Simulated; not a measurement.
## SnO, response to strain

Start from SnO in the litharge type structure (space group P4/nmm, No. 129; a = 3.770 Å, c = 4.560 Å; layered, stacked along the Cartesian z axis).

Strains are applied to the cell and any free atomic positions relax.

The values are results of PBEsol-D3(BJ), spin-orbit coupling left out, not measurements.

Notes on the quantities. pressure: mean of the normal stresses, compression positive.

```csv
isotropic strain (%),pressure (GPa)
-4.29,10.8
-1.78,3.5
0,0.0
0.27,?
4.54,-5.9
```

Q: Fit P = P₀ − Bδ + Cδ² with δ = (1 + ε)³ − 1 to the rows shown and predict the withheld row.

A: Least squares on the printed values gives P₀ = -0.2 GPa, B = 66.0 GPa (at held cell shape), C = 184 GPa (largest residual 0.3 GPa); this predicts -0.7 GPa, and the run gives -0.4 GPa, 0.3 higher. The quadratic is too stiff near zero strain: over so wide a range B is a fit parameter, and the slope between the unstrained cell and the withheld row is clearly smaller.

Whether these cells are dynamically stable was not tested. The final runs are not spin-polarised.
